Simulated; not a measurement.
Input:

```xyz
12
Lattice="4.8438 0.0000 -0.0741 0.0000 4.8471 0.0000 -0.1179 0.0000 7.7064" Properties=species:S:1:pos:R:3 pbc="T T T"
Te     3.4102     2.2847     4.7715
Te     3.7638     2.5800     0.8950
Te     1.2568     4.7083     6.7140
Te     1.0210     0.1565     2.8841
O      0.4781     1.2255     1.4344
O      1.7710     3.5326     5.3377
O      4.3067     3.6490     2.3447
O      2.8959     1.1091     6.1478
O      4.7284     0.7055     4.2082
O      2.4938     4.2129     0.4352
O     -0.0614     3.1290     7.2773
O      2.2911     1.7894     3.3439
```

No spin polarisation.

All numbers come from r2SCAN (plane waves to 500 eV, PAW, no spin-orbit coupling), earlier PAW set. Settings: 6×6×4 k-points, 0.05 eV Fermi–Dirac smearing.

Q: Predict the pressure (mean of the normal stresses, compression positive).

A: -0.02 GPa.

Q: Predict the gap character.

A: Indirect, k = (0, 1/3, 0) in the run's primitive reciprocal basis → k = (0.167, 0.167, 0) in the run's primitive reciprocal basis.

Q: What is the computed band gap?

A: 3.51 eV.

Q: What is the computed space group?

A: P2_1 (No. 4).

With Te present, leaving out spin-orbit coupling can change the band edges. The cells carry an imposed strain or load. No phonon test of stability was made. The cell was made from TeO2 (space group P2_12_12_1, No. 19) by this change: tensor shear ε_xz = −1.53 %.

The program is a quantum-chemistry and plane-wave code.
